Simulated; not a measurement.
```
GaP
1.0
    3.85488     0.00000     0.00000
   -1.92744     3.33842     0.00000
    1.92744    -1.11281     3.14749
Ga P
1 1
Direct
  0.00000   0.00000   0.00000
  0.25000   0.75000   0.25000
```

Space group of this cell: F-43m, zinc blende. The cell is taken as given.

The current runs along the normal of the first two printed vectors, the (111) plane. All runs by the program, plane waves and PAW, without spin-orbit coupling; the base is r2SCAN.

| run | mean pressure (GPa) | gap (eV) | mid-gap κ (1/Å) |
|---|---|---|---|
| base | 0.0 | 1.86 | 0.119 |
| all lengths scaled by 0.98 | 6.1 | 1.75 | 0.128 |
| all lengths scaled by 1.02 | -4.6 | [?] | [?] |
| lda in place of r2scan | -2.8 | [?] | [?] |
| lengths across the current scaled by 0.98, ions clamped | 3.9 | 1.75 | [?] |
| lengths across the current scaled by 1.02, ions clamped | -3.1 | 1.71 | 0.112 |
| lengths along the current scaled by 0.97, ions clamped | 3.0 | 1.72 | 0.131 |
| lengths along the current scaled by 1.03, ions clamped | -2.3 | 1.82 | 0.105 |
| pbesol in place of r2scan | -0.6 | 1.48 | 0.097 |

Task: Fill in the missing entries.

Result: 
- all lengths scaled by 1.02, gap (eV): 1.84
- all lengths scaled by 1.02, mid-gap κ (1/Å): 0.103
- lda in place of r2scan, gap (eV): 1.45
- lda in place of r2scan, mid-gap κ (1/Å): 0.092
- lengths across the current scaled by 0.98, ions clamped, mid-gap κ (1/Å): 0.121
